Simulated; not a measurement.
**How the smallest direct gap on the k points sampled of CaScO₂F (model structure, started from the SrVO2H type, P4/mmm, No. 123, 5 atoms in the cell) moves with the method**

No measured value is used here.

Task: Put these levels in order of the smallest direct gap on the k points sampled that they give for CaScO₂F (model structure, started from the SrVO2H type, P4/mmm, No. 123, 5 atoms in the cell), smallest first: PBE0, dielectric-dependent PBEsol hybrid, r²SCAN.

Result: r²SCAN (3.91 eV), dielectric-dependent PBEsol hybrid (5.47 eV), PBE0 (5.57 eV)

At these levels the smallest gap is indirect and lower: PBE0 5.04, dielectric-dependent PBEsol hybrid 4.93, r²SCAN 3.47 eV. Computed values are for a static lattice.  The dielectric-dependent PBEsol hybrid took an exact-exchange fraction of 0.249 (1/ε∞ as computed). Values are at the PBEsol cell. Cutoffs and k meshes differ between the levels. The program's density-functional and Hartree–Fock values are scalar-relativistic unless marked +SOC, with PAW data made under PBE.

A model structure was made by putting elements into a prototype or built by hand; it is no filed structure, need not be a known phase, and can be a saddle point held by its symmetry.
